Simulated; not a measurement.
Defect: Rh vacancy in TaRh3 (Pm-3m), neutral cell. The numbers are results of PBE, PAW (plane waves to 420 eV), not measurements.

Settings: 32 host sites, the relaxed PBE lattice, a 2×2×2 k-point mesh shifted by half a step, smearing 0.10 eV, spin-restricted, no image-charge correction. No zero-point or tunnelling terms. Spin-orbit coupling is left out. Forms of the defect that were not tried may lie lower.

Barriers: single points on a 4×4×4 k-point mesh shifted by half a step at the bands' geometries (they differ from the bands' own by up to 0.19 eV, and are uncertain by about as much).

The step: one Rh atom jumps into the vacancy from a nearby Rh site. Atoms about the jump, Cartesian Å from the middle of the jump, before and after:

| atom | x0 | y0 | z0 | x1 | y1 | z1 |
|---|---|---|---|---|---|---|
| Rh1 | -0.96 | 0.96 | 0.00 | 0.96 | -0.96 | 0.00 |
| Ta2 | 0.98 | 0.94 | -1.91 | 0.94 | 0.98 | -1.91 |
| Ta3 | 0.98 | 0.94 | 1.91 | 0.94 | 0.97 | 1.91 |
| Rh4 | -0.96 | -0.97 | -1.93 | -0.97 | -0.96 | -1.93 |
| Rh5 | -0.96 | -0.97 | 1.93 | -0.97 | -0.96 | 1.93 |
| Rh6 | 2.91 | 0.96 | 0.00 | 2.92 | 0.98 | 0.00 |
| Rh7 | 0.98 | 2.92 | 0.00 | 0.96 | 2.91 | 0.00 |
| Rh8 | -0.96 | -2.90 | 0.00 | -0.97 | -2.92 | 0.00 |
| Rh9 | -2.91 | -0.97 | 0.00 | -2.91 | -0.96 | 0.00 |
| Ta10 | 0.98 | -2.89 | -1.91 | 0.98 | -2.92 | -1.95 |
| Ta11 | -2.91 | 0.98 | 1.96 | -2.89 | 0.98 | 1.91 |
| Ta12 | -2.92 | 0.98 | -1.95 | -2.89 | 0.97 | -1.91 |
| Ta13 | 0.98 | -2.89 | 1.91 | 0.98 | -2.92 | 1.96 |
| Rh14 | -0.96 | 2.92 | -1.95 | -0.97 | 2.91 | -1.93 |
| Rh15 | 2.91 | -0.97 | 1.93 | 2.92 | -0.96 | 1.95 |
| Rh16 | 2.91 | -0.97 | -1.93 | 2.92 | -0.96 | -1.95 |
| Rh17 | -0.96 | 2.92 | 1.95 | -0.97 | 2.91 | 1.93 |

Question: Where do these atoms stand at the saddle point, and how high is it?

Answer: 
```tsv
atom	x	y	z
Rh1	0.02	0.01	-0.01
Ta2	1.03	1.02	-2.10
Ta3	1.03	1.02	2.08
Rh4	-1.03	-1.05	-2.09
Rh5	-1.03	-1.05	2.07
Rh6	2.89	0.95	-0.01
Rh7	0.97	2.87	-0.01
Rh8	-0.95	-2.88	-0.01
Rh9	-2.87	-0.97	-0.01
Ta10	0.99	-2.90	-1.88
Ta11	-2.88	0.97	1.85
Ta12	-2.88	0.98	-1.88
Ta13	0.99	-2.90	1.85
Rh14	-0.97	2.88	-1.92
Rh15	2.90	-0.99	1.90
Rh16	2.90	-0.99	-1.92
Rh17	-0.97	2.89	1.90
```
It lies 1.93 eV above the start and 1.93 eV above the end. The saddle point's order was not checked, and it lies on a symmetry element of the cell, where a band can be held.
